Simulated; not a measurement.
**The (11-21) surface of MoP in its 1x1 cell (cut with top plane P, bottom plane P), outermost plane spacing 0.72 Å in the ideal cut (one of several cuts of this face), with 1 P a cell over the bulk's ratio**

Calculation: PBE (plane waves to 420 eV, PAW).

Set-up: 15 atoms, Mo7P8, 10.1 Å thick at the start (thin: gaps and levels are the slab's own); mesh 9x9x1; 0.1 eV smearing; dipole correction on; all atoms relaxed; symmetry of the start imposed; no spin, no spin-orbit, no U.

```yaml
work_function_of_the_top_face: 5.01 eV
energy_released_by_relaxation: 0.45 eV
cost: about 20 core-minutes (a rough figure)
```
